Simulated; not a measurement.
B on the Si site + 1 H, started with H antibonding at the dopant; in both relaxed cells H sits in a B–Si bond (B–H 1.34 Å, H–Si 1.64 Å). With PBE, PAW in a 64-site cell of silicon (PBE lattice) with 2×2×2 shifted sampling: neutral formation energy 1.17 eV with the elements as references.

With PBE, PAW in a 216-site cell of silicon (PBE lattice) with 2×2×2 shifted sampling: neutral formation energy 1.16 eV with the elements as references.

The neutral formation energy shifts by about 0.01 eV between the two cells.

Rough costs on shared machines: about 1.3 core-hours for the first set and 5 for the second.
